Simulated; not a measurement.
Band structure of a (001) slab of BiTeBr (cut from a parent of space group no. 156; 3 atoms in the cell).

```
CELL_PARAMETERS angstrom
      4.33592     0.00000     0.00000
     -2.16796     3.75502     0.00000
      0.00000     0.00000    19.59460
ATOMIC_POSITIONS crystal
  Bi 0.00000 0.00000 0.50321
  Te 0.33333 0.66667 0.59172
  Br 0.66667 0.33333 0.40828
```

Method of the run: PBE (plane waves, PAW).

Settings: kpoints.mp_grid.grid = 9 9 1; hamiltonian.xc = pbe; hamiltonian.pseudopotentials = {kind: paw} (the program's default PAW files); scf.occupations.method = gaussian; scf.occupations.width = 0.0147 Ry; kpoints.band_path.path = [[0.0, 0.0, 0.0], [0.5, 0.0, 0.0], [0.33333333, 0.33333333, 0.0], [0.0, 0.0, 0.0]]; kpoints.band_path.npoints = 8.

The starting cell comes from a database of computed structures (which also holds hypothetical and non-ambient phases and stackings), without a prior relaxation at this level. The slab is cut from that crystal, and its faces are unrelaxed. Its lattice was rescaled in the plane by a random factor within 2.5 % of one. Spin-orbit coupling is off. Spin polarisation is off, though cut faces can carry moments; a gap of a slab can lie between surface states. The two faces of this cut differ, and no dipole correction was used.

Predict the gap along the standard path and the places of the band edges.

The gap along the path is 1.62 eV, from a point between K and Γ to Γ; the smallest direct gap on it is 1.88 eV.

Levels in eV from the top of the valence band on the path, bands 16 to 22:
```csv
point,16,17,18,19,20,21,22
Γ,-1.38,-0.35,-0.26,-0.26,1.62,2.59,2.59
M,-2.26,-1.14,-0.75,-0.74,2.54,3.52,3.66
K,-2.87,-1.22,-0.91,-0.43,3.01,3.80,3.99
```

Keys are those of the program.
